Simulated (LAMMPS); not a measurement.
Film growth with the substrate temperature varied; first case: 160 Se and 160 Zn atoms arriving one at a time, 3 ps apart with 0.2 eV each, on 1162 Å² of the (001) face of ZnSe (zinc blende) held at 360 K.

Model: classical MD, pair style sw, file CdTeZnSeHgS0.sw; code LAMMPS.

```json
[
 {"T (K)": "360", "crystalline share": "0.68", "film": "partly crystalline", "roughness": "2.3 Å", "height": "7.5 Å", "below the old surface": "0 of 318"},
 {"T (K)": "630", "crystalline share": "0.80", "film": "crystalline", "roughness": "1.5 Å", "height": "7.1 Å", "below the old surface": "0 of 318"},
 {"T (K)": "900", "crystalline share": "0.96", "film": "crystalline", "roughness": "1.3 Å", "height": "6.7 Å", "below the old surface": "0 of 319"},
 {"T (K)": "1170", "crystalline share": "0.99", "film": "crystalline", "roughness": "1.4 Å", "height": "6.6 Å", "below the old surface": "9 of 309"}
]
```

Caution: growth rates of MD are many orders above those of real deposition.

Caution: the face is polar, and the species on top of the substrate isn't recorded.
